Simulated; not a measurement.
Input and output of a self-consistent single point for NiS₂ (P1, 3 atoms in the cell) (unnamed code).

Computed with PBEsol, PAW files made with PBE (plane waves; the unnamed code).

The change in words: lattice scaled by 0.98. Reference geometry:
```
CELL_PARAMETERS angstrom
      0.00000     2.84673     2.84673
      2.84673     0.00000     2.84673
      2.84673     2.84673     0.00000
ATOMIC_POSITIONS crystal
  Ni 0.99401 0.00847 0.97771
  S  0.24837 0.23639 0.27566
  S  0.75762 0.75514 0.74663
```
Moments meant for the start (each program seeds them in its own way; μB, in the order of the atoms Ni S S): 2.0 0.0 0.0.

Reference input (self-consistent single point, DFT, PBEsol, plane waves, PAW files made with PBE): basis.ecutwfc = 420 eV; kpoints.mp_grid.grid = 5 5 5; hamiltonian.xc = pbesol; hamiltonian.pseudopotentials = {kind: paw} (the program's default PAW files); magnetization.spin_polarized = true; scf.occupations.method = gaussian; scf.occupations.width = 0.1 eV. This run's input differs from it in these lines:

```diff
@@ -2,5 +2,5 @@
   lattice:
-    - [0.000000, 2.846730, 2.846730]
-    - [2.846730, 0.000000, 2.846730]
-    - [2.846730, 2.846730, 0.000000]
+    - [0.000000, 2.789795, 2.789795]
+    - [2.789795, 0.000000, 2.789795]
+    - [2.789795, 2.789795, 0.000000]
   atoms:
```

Output, abridged:

```
SCF iter   1: F=—  HF=-7573.186722 eV  |F-HF|=—  |Δ(HF+E_count)|=         —  Δρ=1.06e-1 (↑8.45e-2 ↓1.06e-1)  dr2=9.30e-1  dr2_m=3.50e0  M=0.709 μB ∫|m|=0.739 μB  β_m=0.30  ethr=3.10e-3  ⟨swp⟩=6.0  Hψ=13330  notcnv=0
Mixer restart at iter 1: flushing history
all-band conjugate gradients solve this SCF's bands
preconditioner: auto → Kerker (q_TF=auto, 2.565 Å⁻¹)
spin=Collinear: Kerker preconditioning applied to the charge; magnetization (m = ρ↑ − ρ↓) channel mixes plain (no charge-response kernel on spin).
   [... lines left out ...]
SCF iter  22: F=-7574.479297 eV  HF=-7574.479297 eV  |F-HF|=3.23e-9  |Δ(HF+E_count)|=   5.34e-8  Δρ=2.92e-6 (↑2.56e-6 ↓2.92e-6)  dr2=7.69e-9  dr2_m=9.27e-11  M=-0.001 μB ∫|m|=0.001 μB  β_m=0.93  ethr=9.27e-11  ⟨swp⟩=4.1  Hψ=6560  notcnv=0  defer=57
SCF iter  23: F=-7574.479297 eV  HF=-7574.479297 eV  |F-HF|=9.63e-10  |Δ(HF+E_count)|=   2.05e-9  Δρ=9.47e-7 (↑8.89e-7 ↓9.47e-7)  dr2=1.18e-9  dr2_m=1.41e-12  M=-0.000 μB ∫|m|=0.000 μB  ethr=2.56e-11  ⟨swp⟩=5.0  Hψ=11427  notcnv=0
SCF 1 converged in 23 iterations: F = -7574.479297 eV  dr2 = 1.18e-9
Crystal: 3 atoms, lattice volume = 43.426 Å³
Initial density: read from a saved state, or passed on in memory by an earlier SCF of this step, an earlier step, the calling program or the single point that …
Starting moments: Σ|m| = 2 μB on 1 of 3 sites; this step starts from the density that it was given
Initial wavefunctions: those read from a saved state, or passed on in memory by an earlier step or the calling program
iter 1 solved again at ethr=3.94e-12 eV; its pass at ethr=3.33e-6 eV (dr2=1.18e-9 eV) is discarded
SCF iter   1: F=—  HF=-7574.479297 eV  |F-HF|=—  |Δ(HF+E_count)|=         —  Δρ=9.50e-7 (↑8.88e-7 ↓9.50e-7)  dr2=1.18e-9  dr2_m=1.50e-12  M=-0.000 μB ∫|m|=0.000 μB  ethr=3.94e-12  ⟨swp⟩=1.0  Hψ=15032  notcnv=0
   [... lines left out ...]
preconditioner: auto → Kerker (q_TF=auto, 2.565 Å⁻¹)
spin=Collinear: Kerker preconditioning applied to the charge; magnetization (m = ρ↑ − ρ↓) channel mixes plain (no charge-response kernel on spin).
WARN: the starting moments were not kept: the SCF closed with an absolute magnetisation of 1.1e-4 μB, where they sum to 2 μB in size (1 site) …
Absolute magnetization: 0.0001 μB (∫|ρ↑−ρ↓|, with the PAW one-centre terms)
Free energy (F): -7574.479297 eV
Fermi energy:    11.693468 eV
   [... lines left out ...]
  atom   3  S      0.03439460     0.06917392    -0.12185249
--- Stress (GPa, compression-positive) ---
        2.498459       0.543460      -0.178411
        0.543460       2.252028      -0.156041
       -0.178410      -0.156041       2.307096
  P = ⅓ Tr σ = 2.3525 GPa (23.525 kbar)
  The stress holds the Pulay correction. Without it, at fixed plane waves, as pw.x and ABINIT print it: P = 2.2987 GPa
```

The SCF converged in 23 iterations (26 with the passes run after that). Against the reference run the free energy goes down by 7.7 meV/atom, the pressure goes from -4.70 to 2.35 GPa, the largest force goes from 0.261 to 0.252 eV/Å and the size of the net moment goes from 0.17 to 0.00 μB/atom.

The starting cell comes from a database of computed structures (which also holds hypothetical and non-ambient phases and stackings), without a prior relaxation at this level. Its atoms were displaced at random from the sites of space group no. 225: this is a hypothetical fluorite-type cell, not the pyrite structure that NiS₂ really takes. For this run, on top of that: lattice scaled by 0.98. The starting moments vanished: the run ended non-magnetic, which need not be the lowest state. The program warned that a starting moment was not kept. The unnamed code's pressure includes its estimate of the finite-basis (Pulay) stress.

Keys are those of the unnamed code.
